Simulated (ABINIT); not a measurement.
ABINIT run on fcc Sc (Fm-3m, 1 atom in the cell; scandium's stable form at ambient conditions is hcp): relaxation of cell and atoms.

Method of the run: PBEsol, PAW (JTH v2.0 PBE PAW, files made for PBE) (plane waves; ABINIT).

This input was run:

```
# Sc, JTH v2.0 PBE PAW
pp_dirpath "./"
pseudos "Sc.GGA_PBE-JTH.xml"
acell 6.0397964710 6.0397964710 6.0397964710
rprim
        -0.0000000000    0.7071067812    0.7071067812
         0.7071067812   -0.0000000000    0.7071067812
         0.7071067812    0.7071067812   -0.0000000000
natom 1
ntypat 1
znucl 21
typat 1
xred    0.0000000000    0.0000000000    0.0000000000
ecut 30
pawecutdg 60
pawxcdev 0
ixc -116133
occopt 7
tsmear 0.1 eV
nband 11
kptopt 1
ngkpt 9 9 9
nshiftk 1
shiftk 0 0 0
nstep 100
tolvrs 1.0e-10
ionmov 2
ntime 40
tolmxf 5.0e-05
optcell 2
dilatmx 1.08
ecutsm 0.5
prtwf 0
prtden 0
prtvol 1
```

Output, abridged:

```
--- !BeginCycle
solver: {iscf: 17, nstep: 100, nline: 4, wfoptalg: 10, }
tolerances: {tolvrs: 1.00E-10, }
...

     iter   Etot(hartree)      deltaE(h)  residm     nres2
 ETOT  1  -46.408520369830    -4.641E+01 2.676E+00 2.253E-01
 ETOT  2  -46.969418704874    -5.609E-01 1.751E-01 1.346E+00
 ETOT  3  -46.969301981432     1.167E-04 1.538E-02 8.884E-01
 ETOT  4  -46.968227137759     1.075E-03 7.710E-03 2.244E-01
 ETOT  5  -46.967891809749     3.353E-04 5.007E-03 1.430E-02
   [... 12 lines left out ...]
 ETOT 18  -46.967918326510    -1.187E-12 1.968E-04 5.848E-10
 ETOT 19  -46.967918326508     1.052E-12 5.541E-05 7.056E-10
 ETOT 20  -46.967918326507     1.116E-12 1.090E-04 1.182E-10
 ETOT 21  -46.967918326508    -2.771E-13 3.022E-05 2.102E-11
 At SCF step   21       nres2   =  2.10E-11 < tolvrs=  1.00E-10 =>converged.

 Cartesian components of stress tensor (hartree/bohr^3)
  sigma(1 1)= -3.94362076E-05  sigma(3 2)=  0.00000000E+00
  sigma(2 2)= -3.94362076E-05  sigma(3 1)=  0.00000000E+00
  sigma(3 3)= -3.94362076E-05  sigma(2 1)=  0.00000000E+00

 ----iterations are completed or convergence reached----

 reduced coordinates (array xred) for    1 atoms
       0.000000000000      0.000000000000      0.000000000000
 cartesian forces (eV/Angstrom) at end:
    1     -0.00000000000000    -0.00000000000000    -0.00000000000000
 frms,max,avg= 0.0000000E+00 0.0000000E+00   0.000E+00  0.000E+00  0.000E+00 e/A
 length scales=  6.081243730700  6.081243730700  6.081243730700 bohr
              =  3.218055582167  3.218055582167  3.218055582167 angstroms
   [... lines left out ...]
 Fermi (or HOMO) energy (hartree) =   0.25459   Average Vxc (hartree)=  -0.36047
   [... lines left out ...]
'-kT*entropy'       : -2.27151757035032E-04
total_energy        : -4.69679806357823E+01
total_energy_eV     : -1.27806375020932E+03
...

-Cartesian components of stress tensor (GPa)         [Pressure=  5.5027E-04 GPa]
- sigma(1 1)= -5.50271785E-04  sigma(3 2)=  0.00000000E+00
- sigma(2 2)= -5.50271785E-04  sigma(3 1)=  0.00000000E+00
- sigma(3 3)= -5.50271785E-04  sigma(2 1)=  0.00000000E+00

 Calculation completed.
```

The run converged. 

Summary of the result:
| Property | Result |
|---|---|
| Free energy E − TS | -1278.06 eV |
| Fermi level (on the code's own zero) | 6.93 eV |
| Pressure | 0.00 GPa |
| Final cell | a = 3.218 Å, b = 3.218 Å, c = 3.218 Å, α = 60.00°, β = 60.00°, γ = 60.00° |
| Final volume per atom | 23.56 Å³ |
| Relaxation steps | 4 |

The starting cell comes from a database of published, mostly measured structures (it also holds non-ambient and calculated ones), without a prior relaxation at this level. The potentials were made for another functional than the one used. The relaxation keeps the symmetry of its start, so its end need not be a minimum.

Cost on one core of a shared machine: roughly 4 min.
